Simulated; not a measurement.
```xyz
20
Lattice="4.2126 0.0000 0.0000 -2.1063 3.6482 0.0000 0.0000 0.0000 34.4261" Properties=species:S:1:pos:R:3 pbc="T T T"
In     0.0000     0.0000    -0.0005
P      0.0000     0.0000     2.5872
In     0.0000     4.8642     3.4461
P      0.0000     4.8642     6.0257
In     0.0000     2.4321     6.8860
P      0.0000     2.4321     9.4666
In     0.0000     0.0000    10.3272
P      0.0000     0.0000    12.9078
In     0.0000     4.8642    13.7681
P      0.0000     4.8642    16.3477
In     0.0000     2.4321    17.2125
P      0.0000     2.4321    19.8003
In     0.0000     4.8642    20.6591
P      0.0000     4.8642    23.2387
In     0.0000     0.0000    24.0991
P      0.0000     0.0000    26.6797
In     0.0000     2.4321    27.5403
P      0.0000     2.4321    30.1209
In     0.0000     4.8642    30.9812
P      0.0000     4.8642    33.5608
```

Level of theory: PBE (plane waves to 420 eV, PAW). Scalar-relativistic, without spin–orbit coupling; PBE gaps are too small against experiment. Its k-point mesh 9×9×2, Fermi–Dirac width 0.01 eV.

### Question
Which polytype is this, and how does it compare with the cubic form?

### Answer
InP 10H (hcccchcccc), stacking ACBACBCABC, hexagonality 20 %, space group P6_3mc (a stacking that need not occur in nature); +1.0 meV/atom against 3C, layer spacing over a = 0.8172 (ideal 0.8165).
